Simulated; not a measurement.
## Worked sum: reaction energy

This concerns the reaction energy. Reaction: LiTi8(NCl)8 (Pmm2) + Li (bcc) → 2 LiTi4(NCl)4 (Pmm2). A negative value means that the right-hand side lies lower.

LiTi4(NCl)4 (Pmm2), 13 atoms in the cell; this is a hypothetical cell, made by putting one Li atom into a supercell of layered TiNCl; metallic (partly filled levels) with PBE; spin state with PBE: run without spin. Conventional cell: a = 4.0536 Å, b = 6.5882 Å, c = 8.1052 Å, α = 90.00°, β = 90.00°, γ = 90.00°.

LiTi8(NCl)8 (Pmm2), 25 atoms in the cell; this is a hypothetical cell, made by putting one Li atom into a larger supercell of layered TiNCl; metallic (partly filled levels) with PBE; spin state with PBE: run without spin. Conventional cell: a = 6.5821 Å, b = 8.0099 Å, c = 8.4192 Å, α = 90.00°, β = 90.00°, γ = 90.00°.

Method: PAW, neutral cells at 0 K with nuclei at rest, on structures from PBE. The program runs with its default PAW set. No starting moments were set, with r2SCAN either, so magnetic states of the Ti cells weren't sought. Other levels take these structures. The lattices are those relaxed with PBE, so at other levels the solids can be strained. Larger cells are relaxed from a start prepared with the learned potential CHGNet, on a coarser mesh till forces fall under 0.03 eV/Å, which some starts already meet. A dispersion term (D3(BJ), or D4 for r2SCAN) was computed beside these levels and is taken off wherever the name lacks it.

Total energies of the cells in eV, at zero smearing width. They compare only within one column; the weights balance every element.

```
cell                atoms  weight        r2SCAN
------------------  -----  ------  ------------
LiTi4(NCl)4 (Pmm2)     13      +2  -16119.78682
LiTi8(NCl)8 (Pmm2)     25      −1  -32032.47797
Li (bcc)                1      −1    -205.13307
```

r2SCAN: 2 × (-16119.78682) − (-32032.47797) − (-205.13307) = -1.963 eV.

What follows from the r2SCAN value: Per mole of the reaction as written, -1.963 eV × 96.485 = -189.4 kJ.
